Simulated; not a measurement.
System: interstitial C in WN (P-6m2) (neutral cell). The step: several atoms move together, C the farthest; the atom moves 1.65 Å along (0.00, 0.00, -0.57) of the unit cell; at the start the C atom holds a host N site and a host atom stands off its site; at the end the C atom holds a host N site and a host atom stands off its site; the moving atom starts with neighbours N at 1.32; 3 W at 2.00 Å and ends with N at 1.32; 3 W at 2.00 Å. DFT values are from the program (plane-wave PAW, 420 eV unless said) in a cell of 54 host sites, spin-restricted, static, with no finite-size correction. The host's phase is taken as given; its stability against other phases was not computed. Sites that were not tried may lie lower. For the PBE band: the saddle point's order was not checked, and it lies on a symmetry element of the cell, where a band can be held.

```
Level                                                                                   Forward barrier (eV)  Cost of the band or of the saddle's single point
--------------------------------------------------------------------------------------  --------------------  ------------------------------------------------
CHGNet universal potential (has no charge state), its own band                                          1.68                                                 -
PBE, a 2×2×2 k-point mesh shifted by half a step along c, band relaxed                                  3.50           about 100 core-minutes (a rough figure)
PBE, a 4×4×3 k-point mesh shifted by half a step along c, same geometries                               3.33                    around 13 core-minutes (rough)
r2SCAN at 500 eV, a 2×2×2 k-point mesh shifted by half a step along c, same geometries                  3.48                       very roughly 5 core-minutes
```

The program is an electronic-structure code.
